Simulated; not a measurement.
**Gap of an alloy cell at several levels: alloys of the beta-gallia type**

On the PBE geometry (PBE+D3(BJ) for the tetradymite and GeS types) and on sampled points; hybrids on coarser meshes. Materials were started in the type or stacking named, stable or not, often strained. Rows are the cases that had run and converged at both levels, not a random draw. Cells (1) and (4) distorted strongly away from the beta-gallia type as they relaxed and became denser, so their gaps are not those of the ideal type. Some materials are left out, and a table shows part of the rows. Hybrids took coarser meshes than PBE, which enters small differences. Alloys are single small cells, many of them ordered, named with their space group.

Plane-wave PAW runs of the program at 420 eV, without spin–orbit coupling. These are levels of theory set side by side, not measurements.

| system | PBE (eV) |
|---|---|
| (1) GaIn7O12 (20 atoms, Pm) | 0.88 |
| (2) GaSc3O6 (20 atoms, P1) | 3.69 |
| (3) Al7GaO12 (20 atoms, Pm) | 3.95 |
| (4) GaSc7O12 (20 atoms, P1) | 3.82 |
| (5) Ga7ScO12 (20 atoms, P1) | 2.29 |
| (6) BiGa7O12 (20 atoms, P1) | 2.05 |
| (7) Ga3ScO6 (20 atoms, P1) | 2.49 |
| (8) GaScO3 (20 atoms, P-1) | 3.13 |

### Question
For which of these will PBE lie farthest from HSE06, and how do the values come out?

### Answer
Farthest for Al7GaO12 (20 atoms, Pm), where PBE less HSE06 is -1.80 eV.

```
system                       PBE (eV)  HSE06
---------------------------  --------  -----
(1) GaIn7O12 (20 atoms, Pm)      0.88   2.30
(2) GaSc3O6 (20 atoms, P1)       3.69   5.32
(3) Al7GaO12 (20 atoms, Pm)      3.95   5.75
(4) GaSc7O12 (20 atoms, P1)      3.82   5.53
(5) Ga7ScO12 (20 atoms, P1)      2.29   4.01
(6) BiGa7O12 (20 atoms, P1)      2.05   3.27
(7) Ga3ScO6 (20 atoms, P1)       2.49   4.20
(8) GaScO3 (20 atoms, P-1)       3.13   4.78
```

### Question
Over the rows of this table, how does PBE stand against the other levels (in eV)?

### Answer
| against | rows | mean of PBE less it | median | mean size | largest size |
|---|---|---|---|---|---|
| HSE06 | 8 | -1.608 | -1.680 | 1.608 | 1.80 |
